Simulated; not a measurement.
One hole is added to a 72-atom supercell of ZnO (P6_3mc) at the PBE lattice constants (nearest periodic image 9.8 Å away), Γ point only, in the program (plane waves, PAW). It is computed spread over the relaxed neutral cell, and relaxed from a start on O (neighbours pushed out by 0.15 Å). No finite-size correction and no spin-orbit coupling are applied, the total moment is held at 1 μB, one start was tried, and the states were not tested for lower ones. Under PBE, r2SCAN the spread carrier fills degenerate band-edge levels in part. The HSE06 run is left out, since the program doubted its electronic state.

| functional | E(relaxed) − E(spread) (eV) | largest site moment (μB) | sites sharing the spin | largest ionic move (Å) |
|---|---|---|---|---|
| PBE | 0.00 | 0.02 (O) | 58.4 | 0.00 |
| r2SCAN | 0.00 | 0.02 (O) | 57.2 | 0.00 |

Task: From the table, which functionals keep a small polaron, and what does the comparison show?

Result: PBE: the carrier spreads out and no small polaron survives. r2SCAN: the carrier spreads out and no small polaron survives. The two agree, but both are semilocal, and their self-interaction error favours spread carriers. So the comparison doesn't settle whether a hole self-traps in real ZnO.

Processor time of the three steps on one machine, over the cheapest level (rough): PBE 1, r2SCAN about 3. Part of the difference comes from the plane-wave cutoff, 420 eV for PBE and 500 eV for r2SCAN.

The program is an electronic-structure code.
